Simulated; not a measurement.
LiNbO3: response to strain

Consider LiNbO$_{3}$ in its paraelectric phase (space group R-3c, No. 167; a = 5.185 Å, c = 13.689 Å (hexagonal axes)). This is the high-temperature structure, kept centrosymmetric here; the ground state is the ferroelectric R3c phase. Axes: x lies along a and z along c of the hexagonal cell.

Strains are applied to the cell and any free atomic positions relax; under biaxial strain the out-of-plane vector relaxes too; under stress the whole cell relaxes.

Calculations: Kohn–Sham DFT with the r2SCAN functional, run with PAW and 500 eV plane waves, no SOC.

Candidates:
(a) biaxial strain +1.32 %, plane normal [001], relaxed out of plane
(b) uniaxial stress, 8 GPa compression along z
(c) isotropic strain −5.05 %
(d) biaxial strain +0.76 %, plane normal [001], relaxed out of plane

Notes on the quantities. energy relative to the base: free energy F.

Task: Order them by energy relative to the base, lowest first.

Result: (d) biaxial strain +0.76 %, plane normal [001], relaxed out of plane (+1.1 meV/atom), (a) biaxial strain +1.32 %, plane normal [001], relaxed out of plane (+3.2 meV/atom), (b) uniaxial stress, 8 GPa compression along z (+9.4 meV/atom), (c) isotropic strain −5.05 % (+148 meV/atom)

Stability under load was not tested beyond the relaxation.
